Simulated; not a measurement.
A 47-atom cell of Cu vacancy in Cu2Mg (Fd-3m), charge 0, off equilibrium (a step of a relaxation). Method: PBE, PAW (plane waves to 420 eV). 5×5×5 Γ-centred k-points, no spin polarisation. The relaxation began from host sites. No random moves were made, so the site's symmetry is held.

```
47
Lattice="0.000 7.043 7.043 7.043 0.000 7.043 7.043 7.043 0.000" Properties=species:S:1:pos:R:3 pbc="T T T"
Mg     3.521     3.521     3.521
Mg     5.282     5.282     5.282
Cu     0.880     0.880     0.880
Cu     0.880     2.641     2.641
Cu     2.641     2.641     0.880
Mg     7.043     7.043     3.521
Mg     8.803     8.803     5.282
Cu     6.162     4.402     2.641
Cu     4.402     4.402     0.880
Cu     4.402     6.162     2.641
Cu     6.162     6.162     0.880
Mg     7.043     3.521     7.043
Mg     8.803     5.282     8.803
Cu     6.162     0.880     6.162
Cu     4.402     0.880     4.402
Cu     4.402     2.641     6.162
Cu     6.162     2.641     4.402
Mg    10.564     7.043     7.043
Mg    12.325     8.803     8.803
Cu     9.684     4.402     6.162
Cu     7.923     4.402     4.402
Cu     7.923     6.162     6.162
Cu     9.684     6.162     4.402
Mg     3.521     7.043     7.043
Mg     5.282     8.803     8.803
Cu     2.641     4.402     6.162
Cu     0.880     4.402     4.402
Cu     0.880     6.162     6.162
Cu     2.641     6.162     4.402
Mg     7.043    10.564     7.043
Mg     8.803    12.325     8.803
Cu     6.162     7.923     6.162
Cu     4.402     7.923     4.402
Cu     4.402     9.684     6.162
Cu     6.162     9.684     4.402
Mg     7.043     7.043    10.564
Mg     8.803     8.803    12.325
Cu     6.162     4.402     9.684
Cu     4.402     4.402     7.923
Cu     4.402     6.162     9.684
Cu     6.162     6.162     7.923
Mg    10.564    10.564    10.564
Mg    12.325    12.325    12.325
Cu     9.684     7.923     9.684
Cu     7.923     7.923     7.923
Cu     7.923     9.684     9.684
Cu     9.684     9.684     7.923
```

Which atoms (counted from 1) feel the largest forces, and how much energy is released by the end of this relaxation?


| atom | Fx | Fy | Fz | size (eV/Å) |
|---|---|---|---|---|
| Cu4 | 0.16 | -0.16 | -0.13 | 0.26 |
| Cu3 | 0.16 | 0.13 | 0.16 | 0.26 |
| Cu5 | -0.13 | -0.16 | 0.16 | 0.26 |
| Cu15 | -0.16 | -0.13 | -0.16 | 0.26 |
| Cu23 | 0.13 | 0.16 | -0.16 | 0.26 |
| Cu40 | -0.16 | 0.16 | 0.13 | 0.26 |
Relaxation lowers the energy by 0.030 eV.
